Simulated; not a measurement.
PbTiO3, point defects

The reference is a 10-atom supercell of PbTiO₃ (space group P4mm, No. 99; a = 3.8604 Å, c = 4.2601 Å) at its relaxed geometry.

One neutral defect a cell, atoms relaxed at fixed cell. Displacements leave out the common shift of the host along the polar axis, and don't count the defect atom itself. The Pd atom didn't stay on the Pb site: it moved far along the polar axis, towards the plane of the neighbouring oxygens.

Method: DFT with PBEsol, PAW potentials and a 420 eV plane-wave cutoff, no SOC.

```csv
variant,largest displacement of a host atom from its site in the perfect cell,pressure
perfect supercell,–,0.0 GPa
Ge on a Pb site,?,-2.5 GPa
Pd on a Pb site,0.07 Å,5.1 GPa
Ti interstitial (started 2.00 Å from the nearest host atom),0.90 Å,?
"Pb vacancy, symmetric start",0.10 Å,-5.5 GPa
```

**Question.** Complete the table.

**Answer.** 
- Ge on a Pb site, largest displacement of a host atom from its site in the perfect cell: 0.29 Å
- Ti interstitial (started 2.00 Å from the nearest host atom), pressure: 21.0 GPa

The magnetic state is the one reached from the starting moments; the real material's order can differ, and small cells can't hold many antiferromagnetic ones. In so small a cell the defect repeats every few ångströms: this is an ordered compound, not a dilute defect. A case with no gap was solved on a k-mesh chosen for an insulator, which is coarse for it. Defects with a symmetric start kept the site's symmetry and may sit on a saddle; the others started slightly shaken. Starting moments died away, wholly or in part, for Ge on a Pb site, Pd on a Pb site and Ti interstitial (started 2.00 Å from the nearest host atom); another magnetic solution may exist. No Hubbard U is applied, and correlation can decide whether such a compound is a metal. Spin-polarised in the final run: Ge on a Pb site, Pd on a Pb site, Ti interstitial (started 2.00 Å from the nearest host atom) and Pb vacancy; the other runs are not.
